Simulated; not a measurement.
# (Zr,Sn)O2: SnZrO₄

A 24-atom cell of (Zr,Sn)O2 started in the polar orthorhombic (Pca2_1) structure, site fractions Zr 0.500, Sn 0.500, short-range order -0.50 among the nearest mixed sites of the first mixed sublattice (0 is random, a negative value favours unlike neighbours), space group P2/c at the end, an ordered arrangement that its symmetry holds.

Values marked by level come from PBE (plane waves to 420 eV, PAW); HSE06 (plane waves to 420 eV, PAW). Geometries and values that name no level are of the first. Scalar-relativistic, without spin–orbit coupling. Its k-point mesh 4×2×4, Fermi–Dirac width 0.01 eV. HSE06 ran on meshes of its own (3×2×3); its edges and gaps are taken over the mesh and over extra points off it, mostly where PBE has its edges.

volume per atom: 12.58 Å³
O–Zr bonds (within 1.22 times the sum of covalent radii): 2.120 Å on average, from 2.080 to 2.184 (24)
O–Sn bonds (within 1.22 times the sum of covalent radii): 2.099 Å on average, from 2.058 to 2.147 (24)
check of the structure type: not passed: over a tenth of the atoms count other neighbours than the ideal type within 1.2 times their shortest bond (scaled by covalent radii), so no mixing enthalpy is given
PBE gap over the mesh and listed points off it: 3.33 eV
HSE06 gap (3×2×3 mesh): 5.02 eV

```yaml
crystal:
  lattice:
    - [5.80902, 0.00000, 0.00000]
    - [0.00000, 9.80676, -0.11455]
    - [0.00000, -0.06865, 5.30195]
  atoms:
    - { symbol: Zr, position: [0.57559, 0.37499, 0.29467] }
    - { symbol: Zr, position: [0.57559, 0.87499, 0.29467] }
    - { symbol: Zr, position: [0.92441, 0.37499, 0.79467] }
    - { symbol: Zr, position: [0.92441, 0.87499, 0.79467] }
    - { symbol: Sn, position: [0.41636, 0.12499, 0.79467] }
    - { symbol: Sn, position: [0.41637, 0.62499, 0.79467] }
    - { symbol: Sn, position: [0.08364, 0.12499, 0.29467] }
    - { symbol: Sn, position: [0.08363, 0.62499, 0.29467] }
    - { symbol: O, position: [0.85893, 0.48803, 0.12757] }
    - { symbol: O, position: [0.85893, 0.98803, 0.12757] }
    - { symbol: O, position: [0.64107, 0.48803, 0.62757] }
    - { symbol: O, position: [0.64107, 0.98803, 0.62757] }
    - { symbol: O, position: [0.14139, 0.01178, 0.61814] }
    - { symbol: O, position: [0.14139, 0.51178, 0.61814] }
    - { symbol: O, position: [0.35861, 0.01178, 0.11814] }
    - { symbol: O, position: [0.35861, 0.51178, 0.11814] }
    - { symbol: O, position: [0.35857, 0.23823, 0.47122] }
    - { symbol: O, position: [0.35857, 0.73823, 0.47123] }
    - { symbol: O, position: [0.14143, 0.23823, 0.97122] }
    - { symbol: O, position: [0.14143, 0.73823, 0.97123] }
    - { symbol: O, position: [0.64108, 0.26197, 0.96173] }
    - { symbol: O, position: [0.64108, 0.76197, 0.96173] }
    - { symbol: O, position: [0.85892, 0.26197, 0.46173] }
    - { symbol: O, position: [0.85892, 0.76197, 0.46173] }
```
